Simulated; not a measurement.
```xyz
8
Lattice="14.0000 0.0000 0.0000 0.0000 14.0000 0.0000 0.0000 0.0000 6.0106" Properties=species:S:1:pos:R:3 pbc="T T T"
Pb     5.6396     5.6396     0.0000
S      5.6447     5.6447     3.0053
S      5.6447     8.3553     0.0000
Pb     5.6396     8.3604     3.0053
S      8.3553     5.6447     0.0000
Pb     8.3604     5.6396     3.0053
Pb     8.3604     8.3604     0.0000
S      8.3553     8.3553     3.0053
```

These are PBE (plane waves to 420 eV, PAW) values and carry that method's errors. Mesh 1×1×6. No spin polarisation. Isolated but for its images some 11 Å away. An idealised model, cut from the bulk lattice. It keeps the symmetry and period of its start, so it need not be a minimum against all distortions. Values not marked SOC lack spin–orbit coupling. On relaxing, bonds broke or formed, so the name tells the start alone.

Question: Tabulate the two highest filled and two lowest empty levels along the axis, from the valence top.

Answer: 
```json
[
 {"k (2π/c)": "0.000", "v2 (eV)": "-0.39", "v1 (eV)": "-0.39", "c1 (eV)": "2.43", "c2 (eV)": "2.43"},
 {"k (2π/c)": "0.042", "v2 (eV)": "-0.40", "v1 (eV)": "-0.40", "c1 (eV)": "2.43", "c2 (eV)": "2.43"},
 {"k (2π/c)": "0.083", "v2 (eV)": "-0.40", "v1 (eV)": "-0.40", "c1 (eV)": "2.43", "c2 (eV)": "2.43"},
 {"k (2π/c)": "0.125", "v2 (eV)": "-0.41", "v1 (eV)": "-0.41", "c1 (eV)": "2.43", "c2 (eV)": "2.43"},
 {"k (2π/c)": "0.167", "v2 (eV)": "-0.43", "v1 (eV)": "-0.43", "c1 (eV)": "2.43", "c2 (eV)": "2.43"},
 {"k (2π/c)": "0.208", "v2 (eV)": "-0.44", "v1 (eV)": "-0.44", "c1 (eV)": "2.44", "c2 (eV)": "2.44"},
 {"k (2π/c)": "0.250", "v2 (eV)": "-0.45", "v1 (eV)": "-0.45", "c1 (eV)": "2.44", "c2 (eV)": "2.44"},
 {"k (2π/c)": "0.292", "v2 (eV)": "-0.45", "v1 (eV)": "-0.45", "c1 (eV)": "2.45", "c2 (eV)": "2.45"},
 {"k (2π/c)": "0.333", "v2 (eV)": "-0.41", "v1 (eV)": "-0.30", "c1 (eV)": "2.43", "c2 (eV)": "2.43"},
 {"k (2π/c)": "0.375", "v2 (eV)": "-0.31", "v1 (eV)": "-0.23", "c1 (eV)": "2.36", "c2 (eV)": "2.36"},
 {"k (2π/c)": "0.417", "v2 (eV)": "-0.17", "v1 (eV)": "-0.17", "c1 (eV)": "2.24", "c2 (eV)": "2.24"},
 {"k (2π/c)": "0.458", "v2 (eV)": "-0.05", "v1 (eV)": "-0.05", "c1 (eV)": "2.12", "c2 (eV)": "2.12"},
 {"k (2π/c)": "0.500", "v2 (eV)": "0.00", "v1 (eV)": "0.00", "c1 (eV)": "2.07", "c2 (eV)": "2.07"}
]
```
